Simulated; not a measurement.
A 53-atom cell of Ta vacancy + W on the Ta site in bcc Ta, charge 0, off equilibrium (a step of a relaxation). Computed with PBE, PAW (plane waves to 420 eV). 4×4×4 shifted k-points, no spin polarisation. The relaxation began from host sites. No random moves were made, so the site's symmetry is held.

```
53
Lattice="9.957 0.000 0.000 0.000 9.957 0.000 0.000 0.000 9.957" Properties=species:S:1:pos:R:3 pbc="T T T"
W      1.624     1.624     1.624
Ta     0.086     0.086     3.337
Ta     1.669     1.669     5.018
Ta     0.000     0.000     6.513
Ta     1.544     1.544     8.397
Ta     0.086     3.337     0.086
Ta     1.669     5.018     1.669
Ta     0.064     3.213     3.213
Ta     1.620     4.965     4.965
Ta     0.005     3.264     6.694
Ta     1.670     4.961     8.304
Ta     0.000     6.513     0.000
Ta     1.544     8.397     1.544
Ta     0.005     6.694     3.264
Ta     1.670     8.304     4.961
Ta     0.000     6.687     6.687
Ta     1.560     8.396     8.396
Ta     3.337     0.086     0.086
Ta     5.018     1.669     1.669
Ta     3.213     0.064     3.213
Ta     4.965     1.620     4.965
Ta     3.264     0.005     6.694
Ta     4.961     1.670     8.304
Ta     3.213     3.213     0.064
Ta     4.965     4.965     1.620
Ta     3.239     3.239     3.239
Ta     4.959     4.959     4.959
Ta     3.284     3.284     6.676
Ta     4.965     4.965     8.358
Ta     3.264     6.694     0.005
Ta     4.961     8.304     1.670
Ta     3.284     6.676     3.284
Ta     4.965     8.358     4.965
Ta     3.287     6.667     6.667
Ta     4.962     8.302     8.302
Ta     6.513     0.000     0.000
Ta     8.397     1.544     1.544
Ta     6.694     0.005     3.264
Ta     8.304     1.670     4.961
Ta     6.687     0.000     6.687
Ta     8.396     1.560     8.396
Ta     6.694     3.264     0.005
Ta     8.304     4.961     1.670
Ta     6.676     3.284     3.284
Ta     8.358     4.965     4.965
Ta     6.667     3.287     6.667
Ta     8.302     4.962     8.302
Ta     6.687     6.687     0.000
Ta     8.396     8.396     1.560
Ta     6.667     6.667     3.287
Ta     8.302     8.302     4.962
Ta     6.671     6.671     6.671
Ta     8.395     8.395     8.395
```

Q: Which atoms (counted from 1) feel the largest forces, and how much energy is released by the end of this relaxation?

A: 
```
atom     Fx     Fy     Fz  size (eV/Å)
----  -----  -----  -----  -----------
Ta8   -0.27   0.60   0.60         0.89
Ta20   0.60  -0.27   0.60         0.89
Ta24   0.60   0.60  -0.27         0.89
Ta26   0.50   0.50   0.50         0.86
```
Relaxation lowers the energy by 0.48 eV.
